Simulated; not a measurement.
**The (0001) surface of hcp Zr in its 1x1 cell, outermost plane spacing 2.59 Å in the ideal cut**

Computed with PBE (plane waves to 420 eV, PAW).

Set-up: 5 atoms, 10.3 Å thick at the start (thin: gaps and levels are the slab's own); mesh 13x13x1; 0.1 eV smearing; dipole correction on; all atoms relaxed; start symmetry kept, larger cells not searched; no spin, no spin-orbit, no U.

```yaml
surface energy (mean of both faces): 1.59 J/m²
surface_energy_before_relaxation: 1.67 J/m²
work_function_of_the_top_face: 4.19 eV
energy_released_by_relaxation: 0.091 eV
cost: around 50 core-seconds (rough)
```
